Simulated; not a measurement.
Base system: AgBr in the rock salt structure (space group Fm-3m, No. 225).

```
CELL_PARAMETERS angstrom
      0.00000     2.89239     2.89239
      2.89239     0.00000     2.89239
      2.89239     2.89239     0.00000
ATOMIC_POSITIONS crystal
  Br 0.00000 0.00000 0.00000
  Ag 0.50000 0.50000 0.50000
```

Cartesian axes are those of the cell as printed.

All numbers come from r2SCAN (PAW, no SOC).

Modification: uniaxial strain ε_yy = +1.28 %, all other strain components held at zero, atoms relaxed at fixed cell.

Task: Predict the stress tensor and what it implies for the stiffness.

Result: Stress of the strained cell less that of the base (GPa, compression positive):
```
  -0.43    0.00    0.00
   0.00   -0.77    0.00
   0.00    0.00   -0.43
```

Then −Δσ_ii/ε with ε = 0.0128 gives secant stiffness values (nonlinear terms included at this strain): C22 ≈ 61 GPa, C12 ≈ 34 GPa and C23 ≈ 34 GPa.

Stability against distortions was not tested.
